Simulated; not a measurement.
## The (10-10) surface of rhombohedral Sb in its 1x1 cell, outermost plane spacing 1.25 Å in the ideal cut

The numbers are results of PBE with D3(BJ) dispersion (plane waves to 420 eV, PAW), not measurements.

Model: 18-atom slab, 10.0 Å thick at the start (thin: gaps and levels are the slab's own), 9x4x1 mesh, Fermi-Dirac 0.1 eV, dipole correction, all atoms relaxed; symmetry of the start imposed; no spin, no spin-orbit, no U.

The surface energy (mean of both faces) is 0.72 J/m². The surface energy before relaxation comes out as 0.92 J/m² and the work function of the top face is 4.37 eV. The energy released by relaxation is 1.18 eV and the cost comes out as very roughly 20 core-minutes.
